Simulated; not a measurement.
Given:

```xyz
2
Lattice="0.0000 2.7393 2.7393 2.7393 0.0000 2.7393 2.7393 2.7393 0.0000" Properties=species:S:1:pos:R:3 pbc="T T T"
P      1.3697     1.3697     1.3697
Al     0.0000     0.0000     0.0000
```

A single point on AlP, its geometry relaxed with r2SCAN.

Calculations: Kohn–Sham DFT with the HSE06 functional, run with PAW and 420 eV plane waves, with spin-orbit coupling. Settings: 8×8×8 k-points, 0.01 eV Fermi–Dirac smearing.

Problem. What is the computed band gap?

Solution. 2.26 eV.

Problem. Predict the valence-band top at Γ (three highest Kramers pairs, from the VBM).

Solution. 0.00, 0.00, -0.06 eV.

Single points use the geometry relaxed with r2SCAN. HSE06 gaps are upper bounds (no full band path). Stability against distortions was not tested. The cell is AlP in the zinc blende structure (space group F-43m, No. 216).
